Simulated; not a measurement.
Starting geometry of a relaxation of a model of amorphous Si30N40O, as a machine-learned potential (CHGNet) left it. It is a model cell: composition and starting density were chosen by hand, and all elements were melted together. Formal charges leave 2 holes over.

```yaml
crystal:
  lattice:
    - [9.29374, 0.00000, 0.00000]
    - [0.00000, 9.29374, 0.00000]
    - [0.00000, 0.00000, 9.29374]
  atoms:
    - { symbol: Si, position: [0.86476, 0.16201, 0.40803] }
    - { symbol: Si, position: [0.32890, 0.95974, 0.66783] }
    - { symbol: Si, position: [0.21305, 0.36881, 0.81983] }
    - { symbol: Si, position: [0.05214, 0.91852, 0.47133] }
    - { symbol: Si, position: [0.53552, 0.60915, 0.04754] }
    - { symbol: Si, position: [0.84671, 0.70106, 0.52577] }
    - { symbol: Si, position: [0.45275, 0.14624, 0.90357] }
    - { symbol: Si, position: [0.01437, 0.66240, 0.28402] }
    - { symbol: Si, position: [0.73614, 0.81757, 0.23396] }
    - { symbol: Si, position: [0.56527, 0.84903, 0.51640] }
    - { symbol: Si, position: [0.36552, 0.37477, 0.14723] }
    - { symbol: Si, position: [0.23731, 0.94860, 0.97666] }
    - { symbol: Si, position: [0.70706, 0.30570, 0.11178] }
    - { symbol: Si, position: [0.96669, 0.82789, 0.00748] }
    - { symbol: Si, position: [0.45697, 0.87484, 0.23553] }
    - { symbol: Si, position: [0.71934, 0.02095, 0.98661] }
    - { symbol: Si, position: [0.58184, 0.16956, 0.61364] }
    - { symbol: Si, position: [0.11434, 0.17354, 0.61223] }
    - { symbol: Si, position: [0.53109, 0.41134, 0.87451] }
    - { symbol: Si, position: [0.85749, 0.03829, 0.68486] }
    - { symbol: Si, position: [0.33378, 0.35019, 0.48164] }
    - { symbol: Si, position: [0.28760, 0.70102, 0.47999] }
    - { symbol: Si, position: [0.00480, 0.54275, 0.79668] }
    - { symbol: Si, position: [0.06289, 0.46850, 0.48897] }
    - { symbol: Si, position: [0.79596, 0.79061, 0.75438] }
    - { symbol: Si, position: [0.98637, 0.18591, 0.95127] }
    - { symbol: Si, position: [0.08976, 0.31148, 0.27228] }
    - { symbol: Si, position: [0.57531, 0.20143, 0.31999] }
    - { symbol: Si, position: [0.24906, 0.71264, 0.09987] }
    - { symbol: Si, position: [0.32571, 0.66799, 0.79861] }
    - { symbol: N, position: [0.55508, 0.01510, 0.31134] }
    - { symbol: N, position: [0.84015, 0.70405, 0.33988] }
    - { symbol: N, position: [0.81465, 0.89328, 0.08874] }
    - { symbol: N, position: [0.65524, 0.46278, 0.01244] }
    - { symbol: N, position: [0.27288, 0.30467, 0.29704] }
    - { symbol: N, position: [0.75396, 0.25739, 0.29317] }
    - { symbol: N, position: [0.03450, 0.36820, 0.87965] }
    - { symbol: N, position: [0.05691, 0.98948, 0.97593] }
    - { symbol: N, position: [0.54317, 0.04204, 0.01870] }
    - { symbol: N, position: [0.58096, 0.75305, 0.15032] }
    - { symbol: N, position: [0.50339, 0.27389, 0.47896] }
    - { symbol: N, position: [0.25393, 0.51789, 0.49067] }
    - { symbol: N, position: [0.36419, 0.56314, 0.13368] }
    - { symbol: N, position: [0.25338, 0.28677, 0.65089] }
    - { symbol: N, position: [0.12076, 0.75556, 0.41123] }
    - { symbol: N, position: [0.02327, 0.48230, 0.30710] }
    - { symbol: N, position: [0.75397, 0.95635, 0.81372] }
    - { symbol: N, position: [0.35479, 0.32245, 0.95209] }
    - { symbol: N, position: [0.91198, 0.69642, 0.86582] }
    - { symbol: N, position: [0.29516, 0.89318, 0.15529] }
    - { symbol: N, position: [0.52459, 0.29184, 0.17302] }
    - { symbol: N, position: [0.66848, 0.92607, 0.37419] }
    - { symbol: N, position: [0.99541, 0.13725, 0.74852] }
    - { symbol: N, position: [0.43565, 0.77764, 0.39967] }
    - { symbol: N, position: [0.19029, 0.01474, 0.55418] }
    - { symbol: N, position: [0.94483, 0.55337, 0.60722] }
    - { symbol: N, position: [0.32529, 0.77271, 0.64954] }
    - { symbol: N, position: [0.50416, 0.99713, 0.61474] }
    - { symbol: N, position: [0.31724, 0.04070, 0.83651] }
    - { symbol: N, position: [0.92046, 0.86478, 0.60836] }
    - { symbol: N, position: [0.06271, 0.70838, 0.11621] }
    - { symbol: N, position: [0.19251, 0.54660, 0.78766] }
    - { symbol: N, position: [0.48744, 0.59144, 0.85639] }
    - { symbol: N, position: [0.68267, 0.72567, 0.61431] }
    - { symbol: N, position: [0.55480, 0.25274, 0.77918] }
    - { symbol: N, position: [0.80095, 0.19058, 0.99599] }
    - { symbol: N, position: [0.95970, 0.02029, 0.35891] }
    - { symbol: N, position: [0.26802, 0.77374, 0.92989] }
    - { symbol: N, position: [0.76161, 0.14666, 0.56814] }
    - { symbol: N, position: [0.02787, 0.27490, 0.46591] }
    - { symbol: O, position: [0.05212, 0.23193, 0.12509] }
```

The numbers are results of PBE, scalar-relativistic without spin-orbit coupling (plane waves to 420 eV, PAW), not measurements. Sampling: the zone centre alone; Fermi-Dirac width 0.02 eV; no spin polarisation. The cell is held.

Cut-offs for bonds: Si-Si 2.60 Å, Si-N 2.14 Å, Si-O 2.12 Å, N-N 1.70 Å, N-O 1.64 Å, O-O 1.58 Å. Two cations that share two anions don't count as bonded, nor two that share one unless they lie closer than Si-Si 2.38 Å.

Problem. What does the relaxation do?

Solution. The energy falls by 7 meV/atom in 8 steps, and the largest force component goes from 0.83 to 0.018 eV/Å. The calculation finished and met its thresholds. Stress components of up to 4.8 GPa stay. Mean coordination at one set of cut-offs (metal atoms count anions alone where O, N, F or Cl are present): Si 4.03 to 4.03, N 3.02 to 3.02, O 2.00 to 2.00. A later run seeded with moments lost them.

Problem. How do the atoms move (Å, apart from the cell's own change and a common shift)?

Solution. 
| atom | dx | dy | dz |
|---|---|---|---|
| O71 | 0.05 | 0.10 | -0.07 |
| N39 | -0.01 | 0.03 | -0.11 |
| Si15 | -0.05 | -0.04 | 0.08 |
| N67 | 0.07 | 0.06 | 0.02 |
| N59 | -0.07 | 0.06 | 0.00 |
| N47 | 0.09 | 0.00 | 0.01 |
| N50 | -0.04 | -0.02 | 0.07 |
| N54 | -0.02 | -0.02 | 0.07 |
| N65 | -0.03 | 0.06 | -0.04 |
| N46 | 0.07 | -0.01 | 0.01 |
| N32 | -0.01 | -0.06 | -0.03 |
| N43 | -0.06 | -0.02 | -0.02 |
| N40 | -0.05 | -0.02 | 0.04 |
| N57 | -0.04 | 0.04 | 0.03 |
| N42 | 0.04 | -0.01 | 0.05 |
| Si25 | 0.06 | 0.00 | -0.01 |
| Si4 | 0.06 | 0.00 | -0.03 |
| Si20 | 0.01 | -0.01 | -0.06 |
| N36 | 0.01 | -0.05 | -0.04 |
| N60 | 0.00 | -0.01 | -0.06 |
| Si7 | -0.02 | 0.02 | -0.05 |
| Si19 | 0.04 | 0.03 | -0.02 |
| N69 | -0.02 | -0.02 | -0.05 |
| N38 | 0.01 | 0.02 | 0.05 |
| Si6 | -0.01 | -0.03 | -0.04 |
| N31 | -0.01 | 0.00 | -0.05 |
| N55 | 0.04 | 0.01 | -0.03 |
| Si26 | -0.03 | 0.03 | -0.03 |
| N61 | -0.03 | -0.03 | -0.02 |
| Si22 | -0.01 | -0.02 | 0.04 |
| Si9 | -0.03 | -0.03 | 0.02 |
| Si5 | -0.04 | 0.00 | 0.02 |
| N33 | -0.04 | -0.02 | 0.02 |
| N53 | -0.02 | -0.01 | -0.04 |
| Si27 | 0.01 | -0.04 | 0.01 |
| Si10 | 0.03 | -0.01 | 0.03 |
| N45 | 0.00 | -0.04 | -0.01 |
| Si13 | -0.04 | -0.02 | 0.00 |
| N58 | 0.02 | 0.02 | 0.03 |
| N41 | 0.02 | 0.03 | 0.01 |
| Si29 | -0.03 | -0.02 | 0.01 |
| N51 | 0.00 | 0.02 | 0.03 |
| Si14 | -0.01 | 0.03 | 0.02 |
| Si8 | -0.01 | -0.03 | -0.02 |
| Si1 | 0.02 | 0.03 | 0.00 |
| Si11 | -0.02 | -0.03 | 0.00 |
| Si24 | 0.02 | 0.00 | 0.03 |
| N52 | -0.02 | -0.03 | 0.00 |
| N56 | 0.02 | 0.02 | 0.01 |
| Si12 | 0.01 | 0.00 | 0.03 |
| N35 | 0.01 | -0.03 | 0.02 |
| Si28 | -0.01 | -0.01 | 0.03 |
| Si23 | 0.03 | 0.01 | 0.01 |
| N37 | 0.01 | -0.02 | -0.03 |
| Si30 | -0.01 | 0.03 | 0.01 |
| Si17 | 0.01 | 0.03 | 0.00 |
| N68 | 0.01 | 0.01 | 0.02 |
| Si2 | 0.01 | 0.03 | 0.00 |
| Si21 | 0.00 | -0.03 | 0.00 |
| Si18 | 0.00 | -0.02 | -0.02 |
| N64 | 0.02 | -0.01 | 0.01 |
| N63 | -0.02 | 0.02 | 0.00 |
| N62 | 0.02 | 0.01 | 0.00 |
| N48 | 0.02 | -0.01 | 0.00 |
| N49 | 0.01 | 0.00 | 0.02 |
| Si3 | 0.02 | 0.00 | 0.00 |
| N44 | -0.02 | 0.00 | 0.00 |
| Si16 | -0.02 | 0.00 | -0.01 |
| N70 | 0.01 | 0.00 | 0.01 |
| N66 | 0.00 | 0.00 | -0.01 |
| N34 | -0.01 | 0.00 | 0.00 |
